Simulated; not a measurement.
Structure of amorphous Si22O45 on fcc Al (111) (periodic cell): The first 48 atoms are the crystal; the cell repeats, so the film has two interfaces. The lateral cell is the crystal's; the film's thickness and make-up were set by hand, and it can trade atoms with the crystal's faces. No test for moments was run.

The film was packed at random, melted and quenched on the CHGNet potential while the crystal's atoms were held, annealed with the faces free, and all was then relaxed with DFT. O atoms were pushed apart under 1.9 Å during the dynamics, to hinder bonds among them. The hot cell started wider than the set density and was brought back towards it in steps. It is the lowest in DFT energy of 8 quenches. It is a model cell: composition and starting density were chosen by hand. No dispersion term was used.

```
CELL_PARAMETERS angstrom
      8.57429     0.00000     0.00000
      0.00000     9.90074     0.00000
      0.00000     0.00000    21.11835
ATOMIC_POSITIONS crystal
  Al 0.02426 0.94951 0.93774
  Al 0.14613 0.21038 0.01212
  Al 0.03650 0.47687 0.94011
  Al 0.17946 0.71303 0.02098
  Al 0.34285 0.96681 0.02294
  Al 0.47724 0.21712 0.94051
  Al 0.34897 0.45596 0.02189
  Al 0.51888 0.71505 0.01966
  Al 0.68929 0.98459 0.00964
  Al 0.83851 0.22061 0.92484
  Al 0.69899 0.44593 0.01128
  Al 0.85312 0.72067 0.01732
  Al 0.16544 0.03838 0.12968
  Al 0.00713 0.28393 0.12245
  Al 0.17461 0.54068 0.12868
  Al 0.00771 0.78807 0.13094
  Al 0.50893 0.04108 0.13034
  Al 0.34438 0.29066 0.12922
  Al 0.51349 0.54250 0.13386
  Al 0.34160 0.78981 0.13143
  Al 0.83912 0.03225 0.12618
  Al 0.67875 0.29416 0.12489
  Al 0.84179 0.54213 0.13281
  Al 0.68208 0.78573 0.12873
  Al 0.99758 0.95076 0.24447
  Al 0.16566 0.20165 0.23286
  Al 0.00859 0.45017 0.23638
  Al 0.17238 0.70138 0.23524
  Al 0.33933 0.95097 0.23778
  Al 0.50759 0.20375 0.23468
  Al 0.33924 0.45025 0.23630
  Al 0.51524 0.69791 0.24167
  Al 0.67845 0.94807 0.23478
  Al 0.84123 0.20257 0.23215
  Al 0.68497 0.45474 0.24323
  Al 0.84502 0.69975 0.24565
  Al 0.00606 0.27512 0.42156
  Al 0.18477 0.53467 0.42440
  Al 0.99413 0.77870 0.35771
  Al 0.16329 0.02987 0.34851
  Al 0.32701 0.29321 0.34563
  Al 0.51442 0.54143 0.35274
  Al 0.34418 0.78034 0.34818
  Al 0.50064 0.03076 0.34701
  Al 0.67610 0.28890 0.34865
  Al 0.84160 0.53498 0.35941
  Al 0.65932 0.78530 0.43147
  Al 0.83880 0.02158 0.35372
  Si 0.18190 0.36484 0.68801
  Si 0.59294 0.13297 0.78341
  Si 0.28378 0.50780 0.83242
  Si 0.07791 0.40956 0.54408
  Si 0.34108 0.63556 0.68005
  Si 0.06039 0.20149 0.75663
  Si 0.69849 0.13352 0.57942
  Si 0.82600 0.54371 0.62142
  Si 0.02930 0.86014 0.82328
  Si 0.60145 0.85805 0.54644
  Si 0.82012 0.25657 0.80833
  Si 0.49789 0.27874 0.55185
  Si 0.74437 0.83356 0.64870
  Si 0.95978 0.00393 0.64583
  Si 0.56739 0.04434 0.67820
  Si 0.57183 0.70898 0.73179
  Si 0.36988 0.25124 0.82942
  Si 0.53433 0.29019 0.67035
  Si 0.57269 0.47762 0.59303
  Si 0.65267 0.91712 0.82460
  Si 0.72497 0.41718 0.73467
  Si 0.28747 0.90340 0.61993
  O  0.00945 0.61528 0.39655
  O  0.84725 0.88448 0.97566
  O  0.00209 0.11153 0.38899
  O  0.34991 0.62666 0.98704
  O  0.38185 0.99534 0.67248
  O  0.17327 0.86037 0.38260
  O  0.16849 0.36861 0.38912
  O  0.67038 0.11728 0.37865
  O  0.23817 0.76197 0.65476
  O  0.34530 0.61934 0.38982
  O  0.18230 0.37919 0.98052
  O  0.02575 0.06120 0.71516
  O  0.14805 0.36177 0.61242
  O  0.83293 0.86400 0.39843
  O  0.50080 0.36764 0.38123
  O  0.40691 0.87850 0.56012
  O  0.51536 0.37760 0.98013
  O  0.33154 0.12191 0.37753
  O  0.83271 0.86295 0.81533
  O  0.83972 0.36326 0.39075
  O  0.19948 0.16809 0.81027
  O  0.00566 0.13124 0.95619
  O  0.50398 0.86931 0.38779
  O  0.67370 0.61607 0.39872
  O  0.86991 0.44426 0.68289
  O  0.10810 0.48142 0.86221
  O  0.18257 0.88038 0.98376
  O  0.67726 0.01105 0.52697
  O  0.02277 0.28121 0.50248
  O  0.21457 0.52518 0.71209
  O  0.35494 0.29751 0.69808
  O  0.42104 0.56862 0.61582
  O  0.66862 0.13567 0.95750
  O  0.87525 0.13571 0.61001
  O  0.53763 0.79861 0.79729
  O  0.01679 0.63855 0.97594
  O  0.51558 0.88756 0.98674
  O  0.19618 0.50668 0.50493
  O  0.68658 0.62396 0.98763
  O  0.92267 0.50167 0.55918
  O  0.85567 0.38855 0.95744
  O  0.32911 0.13045 0.98506
  O  0.66064 0.56782 0.75626
  O  0.86448 0.69817 0.64054
  O  0.11831 0.97099 0.60295
```

The numbers are results of PBE, scalar-relativistic without spin-orbit coupling (plane waves to 420 eV, PAW), not measurements. Sampling: a 3×3×1 Γ-centred mesh; Fermi-Dirac width 0.1 eV; no spin polarisation. On the 2D mesh stress components reach 1.6 GPa and force components 0.23 eV/Å. The crystal spans z = 19.5 to 9.1 Å across the cell's face (c = 21.1 Å).

The simulated quench (nominally 300 K/ps over its main leg) is rapid and tends to freeze in more defects than a deposited or slowly cooled glass has. One small periodic cell is one sample of the glass; other quenches scatter about these values.

log10 of the states by slice (weights in the atoms' Voronoi cells, binned by the atoms' height, so slices without atoms read 0; states per eV and 1 Å slice, plus 0.01; Gaussian width 0.15 eV), x = z in Å, y = E - EF in eV:

```
|708087076437777767356|
|708086076436667667356|
|708076076426667677466|
|608076075326657667456|
|608076065315657667456|
|608076075315556667456|
|708087075215656667356|
|708087076216656657356|
|708076075115545557246|
|608087075114535457246|
|708087075113323346136|
|608077075112223236146|
|608076075113324337356|
|608076065113334348466|
|608087065214445347356|
|608076065427667656245|
|608076065427767656235|
|608076065327667666246|
|608076065326667776356|
|608087066336677675256|
|608076066235555564236|
|608076066256656565236|
|607076066477666666346|
|507076066487766667446|
|508076067487777767547|
|508076067378778767547|
|508076068378878767648|
|508076069378878768659|
|608076079378878768659|
|608076079378888778759|
|607076089368878778759|
|707076089368888778759|
|707076089358888878659|
|707076089357878768559|
|707076089457778767569|
```
Scale: ten equal steps from -2.000 (start of '0') to 1.203 (end of '9'), in the order '0123456789'; x runs from 0.503 to 20.6, y from -6.00 (bottom) to 2.50 (top).

The crystal has no gap. About half of the film's oxygen has gone to the aluminium faces, so the middle of the film is an oxygen-poor silicon oxide with Si–Si bonds, not stoichiometric silica. Summed from the Fermi level, the states in the middle of the film pass 0.03 per atom as follows. Filled states set in 1.3 eV below the Fermi level and empty ones 0.7 eV above. These are onsets in a thin model, which defect states and tails from the crystal can set; they aren't measured barriers. Semilocal gaps of insulators fall short by up to several eV, and these onsets with them.
